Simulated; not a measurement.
Worked example: self-consistent single point of Fe3Si2Ni3 (Pmmm, 8 atoms in the cell) in the unnamed code.

Level of theory: LDA (PW92), PAW files made with PBE (plane waves; the unnamed code).

```
Fe3Si2Ni3
1.0
    3.46120     0.00000     0.00000
    0.00000     3.62462     0.00000
    0.00000     0.00000     7.04985
Fe Si Ni
3 2 3
Cartesian
  1.73060   1.81231   1.78481
  1.73060   1.81231   5.26504
  0.00000   1.81231   3.52493
  0.00000   0.00000   1.74230
  0.00000   0.00000   5.30755
  0.00000   1.81231   0.00000
  1.73060   0.00000   3.52493
  1.73060   0.00000   0.00000
```
Moments meant for the start (each program seeds them in its own way; μB, in the order of the atoms Fe Fe Fe Si Si Ni Ni Ni): 4.0 4.0 4.0 0.0 0.0 0.0 0.0 0.0.

Reference input (self-consistent single point, DFT, LDA (PW92), plane waves, PAW files made with PBE): kpoints.mp_grid.grid = 6 6 3; hamiltonian.xc = lda; hamiltonian.pseudopotentials = {kind: paw} (the program's default PAW files); magnetization.spin_polarized = true; scf.occupations.method = cold; scf.occupations.width = 0.136 eV. This run's input differs from it in these lines:

Unnamed-code input:
```diff
@@ -16,3 +16,3 @@
   mp_grid:
-    grid: [6, 6, 3]
+    grid: [7, 6, 3]
 hamiltonian:
@@ -27,3 +27,3 @@
     method: cold
-    width: 0.136
+    width: 0.03
 output:
```

Output (repeated stretches shortened):

```
SCF iter   1: F=—  HF=-31798.526733 eV  |F-HF|=—  |Δ(HF+E_count)|=         —  Δρ=1.61e-1 (↑1.61e-1 ↓1.04e-1)  dr2=6.64e0  dr2_m=1.24e1  M=6.337 μB ∫|m|=6.918 μB  β_m=0.30  ethr=3.10e-3  ⟨swp⟩=5.8  Hψ=17160  notcnv=0  defer=4
Mixer restart at iter 1: flushing history
all-band conjugate gradients solve this SCF's bands
preconditioner: auto → Kerker (q_TF=auto, 2.829 Å⁻¹)
   [... lines left out ...]
SCF iter  18: F=—  HF=-31800.156250 eV  |F-HF|=—  |Δ(HF+E_count)|=   1.42e-7  S|Δr|=    0.00e0  Δρ=4.16e-5 (↑3.16e-5 ↓4.16e-5)  dr2=3.19e-6  dr2_m=1.57e-7  M=6.262 μB ∫|m|=6.919 μB  β_m=0.40  ethr=1.13e-9  ⟨swp⟩=2.0  Hψ=5577  notcnv=0  defer=658
SCF iter  19: F=-31800.156250 eV  HF=-31800.156250 eV  |F-HF|=3.47e-8  |Δ(HF+E_count)|=   2.04e-7  S|Δr|=    0.00e0  Δρ=7.10e-6 (↑6.16e-6 ↓7.10e-6)  dr2=5.59e-8  dr2_m=1.84e-8  M=6.262 μB ∫|m|=6.919 μB  ethr=9.09e-11  ⟨swp⟩=9.2  Hψ=24960  notcnv=0
SCF 1 converged in 19 iterations: F = -31800.156250 eV  dr2 = 5.59e-8
Stability not checked (fill_not_monotonic)
Magnetization: 6.2619 μB (58.1309 up, 51.8691 down)
Absolute magnetization: 6.9215 μB (∫|ρ↑−ρ↓|, with the PAW one-centre terms)
Spin contamination: 0.2230 ħ² per cell (⟨S²⟩ above its minimum at these occupations)
Per-site moments (μB) at R_I (Å): [(1.9283569010541648, 1.012347172139054), (1.9283569010541644, 1.012347172139054), (2.002105979749398, 1.012347172139054), (-0.06659682062375688, 1.0129865731637486), (-0.06659682062375662, 1.0129865731637486), [...]
Free energy (F): -31800.156250 eV
Internal energy: -31800.156305 eV  (E = F + TS)
   [... lines left out ...]
Fermi energy:    17.139592 eV
   [... lines left out ...]
  atom   8  Ni     0.00000000     0.00000000     0.00000000
--- Stress (GPa, compression-positive) ---
      -15.277325       0.000000       0.000000
        0.000000     -14.748213       0.000000
        0.000000       0.000000     -14.054952
  P = ⅓ Tr σ = -14.6935 GPa (-146.935 kbar)
  The stress holds the Pulay correction. Without it, at fixed plane waves, as pw.x and ABINIT print it: P = -14.7713 GPa
```

The run converged in 19 iterations. Against the reference run the free energy stays essentially unchanged (within 1 meV/atom), the pressure hardly changes (-14.67 to -14.69 GPa), the largest force goes from 0.179 to 0.172 eV/Å and the size of the net moment stays at 0.78 μB/atom.

The starting cell comes from a database of computed structures (which also holds hypothetical and non-ambient phases and stackings), without a prior relaxation at this level. The magnetic order is the one reached from the typed start; others were not searched systematically. With a pressure of about -15 GPa the cell is away from its equilibrium volume at this level. The unnamed code's pressure includes its estimate of the finite-basis (Pulay) stress.

Cost on one core of a shared machine: roughly 40 s.
